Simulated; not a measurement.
Take CdSe in the zinc blende structure (space group F-43m, No. 216; a = 6.0816 Å) as the base. Axes: x, y, z lie along the cube axes.

Method: PBEsol, no spin-orbit coupling.

For the base:

The pressure is 0.00 GPa and the volume per atom is 28.12 Å³. The valence-band top at Γ is 0.00, 0.00, 0.00 eV.

Modification: compressive biaxial strain of 0.42 % in the plane normal to [111], as in epitaxy on a mismatched substrate; the out-of-plane cell vector and the atoms relax.

What does the calculation give for the pressure, volume per atom and valence-band top at Γ after the change?

The pressure (mean of the normal stresses, compression positive) goes from zero to 0.24 GPa; the volume per atom falls by 0.13 Å³, from 28.12 Å³ to 27.99 Å³; the valence-band top at Γ (three highest levels, from the VBM) goes from 0.00, 0.00, 0.00 eV to 0.00, 0.00, -0.04 eV.

The levels and masses belong to the bands next to the band gap. No phonon test of stability was made.
